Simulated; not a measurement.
# VSe2: magnetic orders

The reference is VSe₂ in the CdI2 type structure (space group P-3m1, No. 164; a = 3.408 Å, c = 6.121 Å; ferromagnetic; layered, stacked along the Cartesian z axis).

Each order is relaxed in cell and atoms; arrows give the starting signs on the magnetic atoms.

Level of theory: r2SCAN+rVV10/PAW, without spin-orbit coupling.

Notes on the quantities. energy relative to the base: σ→0; to 0.01 eV only: unlike meshes or grids; space group: of the atoms, moments ignored.

| variant | energy relative to the base | space group | volume per atom |
|---|---|---|---|
| base | 0.00 eV/atom | P-3m1 (No. 164) | 20.52 Å³ |
| ↑↓ start, q = (0, 1/2, 0), 6 atoms | +0.01 eV/atom | C2/m (No. 12) | 20.39 Å³ |
| ↑↓ start, q = (0, 1/2, 1/2), 6 atoms | +0.01 eV/atom | C2/m (No. 12) | 20.42 Å³ |
| non-magnetic | … | P-3m1 (No. 164) | … |

### Question
What belongs in the blanks?

### Answer

- non-magnetic, energy relative to the base: +0.05 eV/atom
- non-magnetic, volume per atom: 19.90 Å³

The magnetic state is the one reached from the starting moments; the real material's order can differ, and small cells can't hold many antiferromagnetic ones. Stability against distortions was not tested. Spin-polarised in the final run: ↑↓ start, q = (0, 1/2, 0), 6 atoms, base and ↑↓ start, q = (0, 1/2, 1/2), 6 atoms; the other runs are not.
